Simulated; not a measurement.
MgSe under load (space group I4/mmm), r2SCAN with spin-orbit coupling, rigid bands. Condition of this run: uniaxial stress zz = 1 GPa (compression positive) (the target of the relaxation). Band gap 2.30 eV, N_c = 5.93e18 cm⁻³ and N_v = 2.89e19 cm⁻³ at 300 K, conductivity masses along x (a = (0.00, 2.74, 2.71) Å; b = (2.74, 0.00, 2.71) Å; c = (2.74, 2.74, 0.00) Å) of 0.277 mₑ (electrons) and 0.960 mₑ (holes). Take k_BT = 0.02585 eV.

**Question.** What thermal injection velocity √(2k_BT/πm) limits a ballistic channel along the direction named?

**Answer.** 1.02e7 cm/s for electrons and 5.49e6 cm/s for holes, a ratio of √(m_h/m_e) = 1.86, for dilute carriers.

**Question.** A film of it is 5 nm thick, with its normal along the direction named. Estimate the confinement energies in an infinite well.

**Answer.** ħ²π²/(2m t²) = 0.376 eV·nm²/(m/mₑ × t²) gives 54.3 meV for electrons and 15.7 meV for holes, so the gap would widen to about 2.37 eV. Finite barriers and nonparabolic bands lower this, and with several valleys or bands the heaviest mass along the normal sets the lowest level, not this average.

**Question.** Find the intrinsic carrier density and the intrinsic Fermi level.

**Answer.** n_i = √(N_c N_v) exp(−E_g/2k_BT) = 1.31e19 × exp(−44.48) = 6.3e-1 cm⁻³. The level lies (k_BT/2) ln(N_v/N_c) = 20 meV from mid-gap (positive towards the conduction band). Each 0.1 eV added to the gap lowers n_i by a factor of 6.9.

Rigid bands with the computed gap; masses take one relaxation time for all states.
